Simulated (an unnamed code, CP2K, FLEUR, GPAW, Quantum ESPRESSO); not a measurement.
Code comparison for Cu3Sn (Pmmn, 8 atoms in the cell)

Self-consistent single point, at a second geometry (lattice scaled by 0.98). First geometry:

```xyz
8
Lattice="4.3237 0.0000 0.0000 0.0000 5.4325 0.0000 0.0000 0.0000 4.7646" Properties=species:S:1:pos:R:3 pbc="T T T"
Cu     2.1618     0.0000     1.4341
Cu     0.0000     2.7163     3.3304
Cu     0.0000     4.0772     0.7424
Cu     0.0000     1.3553     0.7424
Cu     2.1618     4.0716     4.0222
Cu     2.1618     1.3610     4.0222
Sn     2.1618     2.7163     1.6256
Sn     0.0000     0.0000     3.1390
```

Shared settings, as the unnamed code writes them: kpoints.mp_grid.grid = 4 3 4; scf.occupations.method = fermi_dirac; scf.occupations.width = 0.1 eV. Potentials and cutoffs stand in the table.

```
code                                                                                   model  ΔF from the first geometry (meV/atom)  pressure (GPa)  largest force (eV/Å)         cutoff
----------------  --------------------------------------------------------------------------  -------------------------------------  --------------  --------------------  -------------
CP2K              PBEsol, GPW, DZVP-MOLOPT-PBE-GTH basis, GTH-PBE potentials (POTENTIAL_UZH)                                   19.6            8.55                 0.121    grid 600 Ry
Quantum ESPRESSO                                PBEsol, PSlibrary PAW (PBE) pseudopotentials                                   13.8            6.17                 0.077          55 Ry
unnamed                                              PBEsol, default PAW files made with PBE                                   12.1            6.87                 0.079        default
GPAW                                   PBEsol, GPAW PAW datasets PBEsol (made by gpaw-setup)                                   17.0            7.33                 0.122         800 eV
FLEUR                        PBEsol, all-electron FLAPW (FLEUR), scalar-relativistic valence                                   12.0               –                     –  Kmax 4 1/bohr
```

For Quantum ESPRESSO (by 1.1 GPa) and GPAW (by 0.5 GPa) the energy change implies a higher mean pressure, against the two pressures, than for the other programs. Finite-basis (Pulay) stress can cause this, and so can errors of the real-space or density grid; these runs do not tell the two apart.

Size of the force on each atom (eV/Å): Sizes of forces hide their directions.

```json
[
 {"code": "CP2K", "Cu1": "0.041", "Cu2": "0.041", "Cu3": "0.121", "Cu4": "0.121", "Cu5": "0.121", "Cu6": "0.121", "Sn7": "0.065", "Sn8": "0.065"},
 {"code": "Quantum ESPRESSO", "Cu1": "0.064", "Cu2": "0.064", "Cu3": "0.077", "Cu4": "0.077", "Cu5": "0.077", "Cu6": "0.077", "Sn7": "0.047", "Sn8": "0.047"},
 {"code": "unnamed code", "Cu1": "0.070", "Cu2": "0.070", "Cu3": "0.079", "Cu4": "0.079", "Cu5": "0.079", "Cu6": "0.079", "Sn7": "0.048", "Sn8": "0.048"},
 {"code": "GPAW", "Cu1": "0.122", "Cu2": "0.122", "Cu3": "0.095", "Cu4": "0.095", "Cu5": "0.095", "Cu6": "0.095", "Sn7": "0.038", "Sn8": "0.038"}
]
```

A dash marks a value that a program does not give, or that is left out as unsure.

On the unnamed code's run: spin polarisation is off.

The spread over the programs that give each value: ΔF from the first geometry within 7.6 meV/atom; pressure within 2.38 GPa; largest force within 0.045 eV/Å.

CP2K uses small atom-centred bases, whose incompleteness enters pressures, forces and empty levels differently from a plane-wave cutoff. FLEUR treats all electrons, but the usual bases taken here (sphere radii, linearisation, local orbitals, empty states) were not tested for convergence, so the values are no reference for the others. The unnamed code's pressure is given at a fixed set of plane waves, as the other plane-wave codes print theirs; with its correction for the finite basis it is 6.99 GPa. In the pressure, CP2K (by 1.68) lies more than 1 GPa from the median of the plane-wave programs.

The shared mesh is coarse (it stands for a supercell whose shortest vector is 16 Å), so the values are not converged in it.

The starting cell comes from a database of computed structures (which also holds hypothetical and non-ambient phases and stackings), without a prior relaxation at this level. For this run, on top of that: lattice scaled by 0.98.

Left out of this page: Elk (not drawn, or without a comparable value).

Keys are those of the unnamed code.
